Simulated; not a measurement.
Cl on the 1x1 (0001) surface of hexagonal WC (cut with top plane W), one in a 2x1 cell, started at the site 'over C at depth 1.4 Å'

All values below come from PBE (plane waves to 420 eV, PAW).

Set-up: 15 atoms, 8.4 Å thick at the start under the adsorbate (thin: gaps and levels are the slab's own); mesh 6x12x1; 0.1 eV smearing; dipole correction on; 6 atoms held, the rest relaxed; held to the start's symmetry, so lower structures may exist; no spin, no spin-orbit, no U, no dispersion correction. At the end it is bonded to 3 W. In PBE it is, or lies within 0.03 eV of, the lowest of the starts that converged.

```yaml
adsorption energy against ½ Cl2(g): -2.38 eV
work_function_of_the_top_face: 3.49 eV
change_of_the_work_function: -1.41 eV
change_of_the_step_from_the_bottom_to_the_top_vacuum_level_against_the_clean_slab: -1.39 eV
energy_released_by_relaxation: 0.32 eV
height of the binding atom over the mean of the host atoms within 0.3 Å of the top one: 1.810 Å
nearest_host_atoms_of_the_binding_atom: W at 2.49 Å, W at 2.50 Å, C at 3.15 Å
largest_move_of_a_host_atom: 0.05 Å
cost: roughly 9 core-minutes
```

A negative adsorption energy means that the adsorbate is more stable on the surface than in its reference.
